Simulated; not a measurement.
Zinc-blende ZnO (metastable phase), treated with RPBE (PAW).

Run with plane-wave cutoff 520 eV, 12×12×12 k mesh, Fermi–Dirac smearing 0.01 eV, scalar-relativistic PAW data made under PBE.

Properties against volume:

```json
[
 {"V (Å³/atom)": "11.979", "P (GPa)": "8.26", "direct gap at Γ (eV)": "0.776"},
 {"V (Å³/atom)": "12.234", "P (GPa)": "5.20", "direct gap at Γ (eV)": "0.750"},
 {"V (Å³/atom)": "12.489", "P (GPa)": "2.46", "direct gap at Γ (eV)": "0.723"},
 {"V (Å³/atom)": "12.744", "P (GPa)": "0.00", "direct gap at Γ (eV)": "0.697"},
 {"V (Å³/atom)": "12.999", "P (GPa)": "-2.20", "direct gap at Γ (eV)": "0.670"},
 {"V (Å³/atom)": "13.254", "P (GPa)": "-4.18", "direct gap at Γ (eV)": "0.644"},
 {"V (Å³/atom)": "13.509", "P (GPa)": "-5.95", "direct gap at Γ (eV)": "0.617"}
]
```

A straight line through the gaps at Γ against ln V gives a volume deformation potential dE_g(Γ)/d ln V of -1.3 eV: the gap at Γ widens under compression.

Measured, for comparison: band gap 3.27 eV (temperature not stated, no zero-point or thermal correction, thin film (phase not grown in bulk); the source names no primary; as tabulated in Aras and Kılıç (2014), arXiv:1312.4272).

Note: the relaxation could not lower the start's symmetry, so the cell can be a saddle point above a distorted one.
